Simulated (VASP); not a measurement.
## NaI: band gap against strain

NaI (rock salt, Fm-3m, 34.539 Å³/atom and stress up to 0.10 GPa in the relaxed cell, cube axes along x, y and z) under a strain ε along a cube axis (axis z), the other axes held. PBE in VASP (plane waves, PAW), 480 eV, 8×8×8 Γ-centred mesh, Gaussian smearing 0.05 eV; ions are relaxed, or left where forces stay under 0.02 eV/Å, within the symmetry of each cell. Gaps are the smallest on the run's k-mesh, which can miss an edge that lies off it, without spin-orbit coupling; in all rows the valence edge lies at Γ and the conduction edge at Γ.

Here s stands for strain and Eg for gap.

```csv
strain (%),gap (eV)
0.00,3.591
0.50,3.575
1.00,3.558
1.50,3.543
3.00,?
```

Fit Eg of the 4 rows that show it with a straight line. Means: s 0.75000, Eg 3.5667. About the means, the sum of products is -0.040250 and the sum of squares of s is 1.2500; the slope is their ratio. Least squares gives Eg = 3.5909 - 0.03220·s. Residuals (row less fit): 0.0001, 0.0002, -0.0007, 0.0004; standard error 0.0006 (degrees of freedom: 2). Over these rows the gap moves by -3.22 ± 0.05 eV per unit strain.

Problem. Estimate the missing Eg (s = 3.00); what did the run itself give?

Solution. Eg = 3.5909 - 0.03220 × 3.0 = 3.4943 eV. The calculation gives 3.498 eV, 0.0037 eV above the prediction (4.0 % of the range of Eg in the table). The row lies outside the fitted rows, so this is an extrapolation. The scatter of the fitted rows lies at the last printed digit.

A polynomial of degree 2 through the 6 other runs of the series gives 3.498 there, so most of the miss is curvature that the fit leaves out. Spin-orbit coupling is left out, which can shift this property for NaI. Rows are the converged runs of the series near zero and its far end, less any whose ions stayed unrelaxed beside relaxed ones; series whose fitted rows scatter by over a few per cent of the range, as at a crossing or softening among them, aren't shown in this form. Most that stay on the fit to the last digits aren't either.
